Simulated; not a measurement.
The complex Os vacancy + C interstitial in hcp Os (the Os site; off centre in the vacancy) and its isolated parts, neutral cells.

Level of theory: PBE, PAW (plane waves to 420 eV). Details: 48-site cell; 4×4×4 shifted k-points; energies good to tenths of an eV; the relaxation kept the symmetry of the starting site; flagged in the runs: for some of the defects a host that isn't quite at rest in this cell.

```tsv
defect	charge	E_f, elements as references (eV)
Os vacancy	0	3.06
C interstitial [started at void with 6Os nearest]	0	2.84
Os vacancy + C interstitial	0	4.47
```

Binding energy, the parts less the complex: 3.06 + 2.84 − (4.47) = 1.43 eV, bound.
